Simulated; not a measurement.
Start of a relaxation of (Pb,Sn)(Se,Te) alloy cell Pb3SnSe2Te2 (rock salt start), prepared with a machine-learned potential:

```yaml
crystal:
  lattice:
    - [0.00082, 6.34711, 6.34449]
    - [6.34823, -0.00007, 6.34538]
    - [6.34740, 6.34717, 0.00076]
  atoms:
    - { symbol: Pb, position: [0.98484, 0.00030, 0.00028] }
    - { symbol: Pb, position: [0.99227, 0.00735, 0.50778] }
    - { symbol: Pb, position: [0.99231, 0.50775, 0.00748] }
    - { symbol: Pb, position: [0.98392, 0.50025, 0.50013] }
    - { symbol: Sn, position: [0.51672, 0.99995, 0.00048] }
    - { symbol: Pb, position: [0.50754, 0.99250, 0.49224] }
    - { symbol: Sn, position: [0.50765, 0.49184, 0.99237] }
    - { symbol: Pb, position: [0.51359, 0.50028, 0.50031] }
    - { symbol: Te, position: [0.25775, 0.24964, 0.24254] }
    - { symbol: Te, position: [0.25362, 0.24686, 0.75317] }
    - { symbol: Te, position: [0.25644, 0.75009, 0.24393] }
    - { symbol: Se, position: [0.25377, 0.74623, 0.75359] }
    - { symbol: Se, position: [0.74638, 0.25362, 0.24625] }
    - { symbol: Se, position: [0.74334, 0.24923, 0.75680] }
    - { symbol: Se, position: [0.74616, 0.75399, 0.24602] }
    - { symbol: Te, position: [0.74370, 0.75014, 0.75663] }
```

Method: PBE (plane waves to 420 eV, PAW). No spin–orbit coupling. Its k-point mesh 4×4×4, Fermi–Dirac width 0.01 eV.

Held fixed: nothing of the cell; free forces relaxed under 0.03 eV/Å.

Q: What does it relax into, and how much energy is released?

A: The energy falls by 0.036 eV, and the end has space group P1.

```yaml
crystal:
  lattice:
    - [0.00044, 6.36357, 6.35542]
    - [6.35715, -0.00218, 6.35804]
    - [6.35658, 6.36561, -0.00161]
  atoms:
    - { symbol: Pb, position: [0.98900, 0.00048, 0.00035] }
    - { symbol: Pb, position: [0.99455, 0.00485, 0.50554] }
    - { symbol: Pb, position: [0.99445, 0.50558, 0.00513] }
    - { symbol: Pb, position: [0.98900, 0.50021, 0.50034] }
    - { symbol: Sn, position: [0.51215, 0.00017, 0.00035] }
    - { symbol: Pb, position: [0.50540, 0.99466, 0.49430] }
    - { symbol: Sn, position: [0.50536, 0.49404, 0.99476] }
    - { symbol: Pb, position: [0.50915, 0.50034, 0.50046] }
    - { symbol: Te, position: [0.25559, 0.24984, 0.24447] }
    - { symbol: Te, position: [0.25297, 0.24737, 0.75235] }
    - { symbol: Te, position: [0.25536, 0.74996, 0.24492] }
    - { symbol: Se, position: [0.25334, 0.74676, 0.75274] }
    - { symbol: Se, position: [0.74738, 0.25269, 0.24676] }
    - { symbol: Se, position: [0.74427, 0.24941, 0.75622] }
    - { symbol: Se, position: [0.74702, 0.75352, 0.24628] }
    - { symbol: Te, position: [0.74501, 0.75013, 0.75502] }
```
